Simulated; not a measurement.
# A computed series for Rb: response to strain

Start from Rb in the bcc (W type) structure (space group Im-3m, No. 229; a = 5.675 Å; relaxed with 0.1 eV smearing). Axes: x, y, z lie along the cube axes.

Strains are applied to the cell and any free atomic positions relax.

Level of theory: PBE (PAW; 420 eV plane waves; without spin-orbit coupling).

Notes on the quantities. energy relative to the base: free energy F.

```
case                         energy relative to the base  volume per atom
---------------------------  ---------------------------  ---------------
base                                          0 meV/atom         91.39 Å³
tensor shear ε_xy = +0.86 %                +0.2 meV/atom         91.38 Å³
tensor shear ε_xy = +1.43 %                +0.5 meV/atom         91.37 Å³
tensor shear ε_xy = +2.00 %                +0.9 meV/atom         91.35 Å³
tensor shear ε_xy = +0.29 %                 0.0 meV/atom         91.39 Å³
tensor shear ε_xy = +1.14 %                +0.3 meV/atom         91.38 Å³
tensor shear ε_xy = +0.57 %                +0.1 meV/atom         91.39 Å³
tensor shear ε_xy = +1.71 %                +0.7 meV/atom         91.36 Å³
```

No phonon test of stability was made. All final runs are without spin polarisation.
